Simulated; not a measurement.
Start of a relaxation of (GaP)7/(BeTe)7 zinc blende (110) superlattice on GaP:

```yaml
crystal:
  lattice:
    - [3.89389, 0.00000, 0.00000]
    - [0.00000, 5.50491, 0.00000]
    - [0.00000, 0.00000, 27.88795]
  atoms:
    - { symbol: Ga, position: [0.00000, 0.00000, 0.00000] }
    - { symbol: P, position: [0.50000, 0.25000, 0.00000] }
    - { symbol: Ga, position: [0.50000, 0.50000, 0.06981] }
    - { symbol: P, position: [0.00000, 0.75000, 0.06981] }
    - { symbol: Ga, position: [0.00000, 0.00000, 0.13963] }
    - { symbol: P, position: [0.50000, 0.25000, 0.13963] }
    - { symbol: Ga, position: [0.50000, 0.50000, 0.20944] }
    - { symbol: P, position: [0.00000, 0.75000, 0.20944] }
    - { symbol: Ga, position: [0.00000, 0.00000, 0.27925] }
    - { symbol: P, position: [0.50000, 0.25000, 0.27925] }
    - { symbol: Ga, position: [0.50000, 0.50000, 0.34907] }
    - { symbol: P, position: [0.00000, 0.75000, 0.34907] }
    - { symbol: Ga, position: [0.00000, 0.00000, 0.41888] }
    - { symbol: P, position: [0.50000, 0.25000, 0.41888] }
    - { symbol: Be, position: [0.50000, 0.50000, 0.49031] }
    - { symbol: Te, position: [0.00000, 0.75000, 0.49031] }
    - { symbol: Be, position: [0.00000, 0.00000, 0.56335] }
    - { symbol: Te, position: [0.50000, 0.25000, 0.56335] }
    - { symbol: Be, position: [0.50000, 0.50000, 0.63640] }
    - { symbol: Te, position: [0.00000, 0.75000, 0.63640] }
    - { symbol: Be, position: [0.00000, 0.00000, 0.70944] }
    - { symbol: Te, position: [0.50000, 0.25000, 0.70944] }
    - { symbol: Be, position: [0.50000, 0.50000, 0.78248] }
    - { symbol: Te, position: [0.00000, 0.75000, 0.78248] }
    - { symbol: Be, position: [0.00000, 0.00000, 0.85553] }
    - { symbol: Te, position: [0.50000, 0.25000, 0.85553] }
    - { symbol: Be, position: [0.50000, 0.50000, 0.92857] }
    - { symbol: Te, position: [0.00000, 0.75000, 0.92857] }
```

Calculation: PBE (plane waves to 420 eV, PAW). No spin–orbit coupling. Its k-point mesh 6×5×1, Fermi–Dirac width 0.01 eV.

Held fixed: cell quantities a, b, angles; free forces relaxed under 0.02 eV/Å.

What does it relax into, and how much energy is released?

The energy falls by 1.031 eV, and the end has space group Pmm2, which the start had and the run cannot lower.

```yaml
crystal:
  lattice:
    - [3.89389, 0.00000, 0.00000]
    - [0.00000, 5.50491, 0.00000]
    - [0.00000, 0.00000, 27.84508]
  atoms:
    - { symbol: Ga, position: [0.00000, 0.02806, 0.00368] }
    - { symbol: P, position: [0.50000, 0.27027, 0.99741] }
    - { symbol: Ga, position: [0.50000, 0.51338, 0.06849] }
    - { symbol: P, position: [0.00000, 0.76308, 0.07043] }
    - { symbol: Ga, position: [0.00000, 0.01483, 0.13993] }
    - { symbol: P, position: [0.50000, 0.26506, 0.13913] }
    - { symbol: Ga, position: [0.50000, 0.51403, 0.20944] }
    - { symbol: P, position: [0.00000, 0.76402, 0.20944] }
    - { symbol: Ga, position: [0.00000, 0.01483, 0.27895] }
    - { symbol: P, position: [0.50000, 0.26506, 0.27974] }
    - { symbol: Ga, position: [0.50000, 0.51338, 0.35039] }
    - { symbol: P, position: [0.00000, 0.76308, 0.34845] }
    - { symbol: Ga, position: [0.00000, 0.02806, 0.41520] }
    - { symbol: P, position: [0.50000, 0.27027, 0.42146] }
    - { symbol: Be, position: [0.50000, 0.47420, 0.48697] }
    - { symbol: Te, position: [0.00000, 0.73336, 0.49226] }
    - { symbol: Be, position: [0.00000, 0.98252, 0.56430] }
    - { symbol: Te, position: [0.50000, 0.23824, 0.56265] }
    - { symbol: Be, position: [0.50000, 0.48119, 0.63609] }
    - { symbol: Te, position: [0.00000, 0.73713, 0.63673] }
    - { symbol: Be, position: [0.00000, 0.98177, 0.70944] }
    - { symbol: Te, position: [0.50000, 0.23756, 0.70944] }
    - { symbol: Be, position: [0.50000, 0.48119, 0.78279] }
    - { symbol: Te, position: [0.00000, 0.73713, 0.78215] }
    - { symbol: Be, position: [0.00000, 0.98252, 0.85458] }
    - { symbol: Te, position: [0.50000, 0.23824, 0.85622] }
    - { symbol: Be, position: [0.50000, 0.47420, 0.93191] }
    - { symbol: Te, position: [0.00000, 0.73336, 0.92662] }
```
